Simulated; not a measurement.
Consider HfSiO$_{4}$ (space group I4_1/amd, No. 141; a = 6.582 Å, c = 5.966 Å). Axes: x, y, z lie along a, b, c of the conventional cell.

Structures relaxed with plane-wave PAW DFT at the PBEsol level (unnamed code 420 eV), no spin-orbit coupling.

Base:

Simulated powder pattern, Cu Kα1, λ = 1.54056 Å (kinematic, ideal powder, no thermal factors, no anomalous dispersion; the 10 strongest lines at most, above 2 %, up to 2θ = 90°):

```
2θ (°)  I/Imax (%)    hkl
------  ----------  -----
20.07           90  (101)
27.07          100  (200)
33.93           34  (211)
35.72           74  (112)
38.66           22  (220)
43.93           24  (301)
47.73           18  (103)
52.37           22  (321)
53.65           61  (312)
68.06           18  (332)
```

Now apply this change: tensile biaxial strain of 1.99 % in the plane normal to [001], as in epitaxy on a mismatched substrate; the out-of-plane cell vector and the atoms relax.

Task: How do the reflections move or split?

Result: 
Simulated powder pattern, Cu Kα1, λ = 1.54056 Å (kinematic, ideal powder, no thermal factors, no anomalous dispersion; the 10 strongest lines at most, above 2 %, up to 2θ = 90°):

```
2θ (°)  d (Å)  I/Imax (%)    hkl
------  -----  ----------  -----
20.02   4.431          85  (101)
26.53   3.357         100  (200)
33.46   2.676          33  (211)
35.82   2.505          69  (112)
37.88   2.373          22  (220)
43.21   2.092          24  (301)
48.19   1.887          16  (103)
51.42   1.776          22  (321)
53.11   1.723          60  (312)
67.07   1.394          18  (332)
```

The indices refer to the base's conventional cell; one index is shown for lines that coincide.

Stability against distortions was not tested.
